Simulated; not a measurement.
For cubic perovskite CsPbBr3 (cubic high-temperature phase), PBEsol+SOC (PAW) gives:

| Quantity | Result |
|---|---|
| lattice parameter a | 5.863 Å |
| bulk modulus | 21.2 GPa |
| band gap at the measured cell | 0.23 eV |

Q: What does r²SCAN+SOC (plane waves, PAW) give for the same quantities?

A: 
- lattice constant a: 5.929 Å (increases by 1.1 %)
- bulk modulus: 21.1 GPa (is nearly the same)
- band gap at the measured cell: 0.62 eV (increases by 0.39 eV)

Changes are worked out from the printed values.

Unless a cell is named, each level is at its own relaxed cell (PBEsol+SOC 40.31, r²SCAN+SOC 41.69 Å³/atom).

Levels without +SOC leave out spin–orbit coupling, which shifts energies and cells of such heavy elements.

Density-functional gaps are differences of (generalised) Kohn–Sham levels.

Caveats: the relaxation could not lower the start's symmetry, so the cell can be a saddle point above a distorted one (PBEsol+SOC, r²SCAN+SOC). The program's density-functional and Hartree–Fock values are scalar-relativistic unless marked +SOC, with PAW data made under PBE.
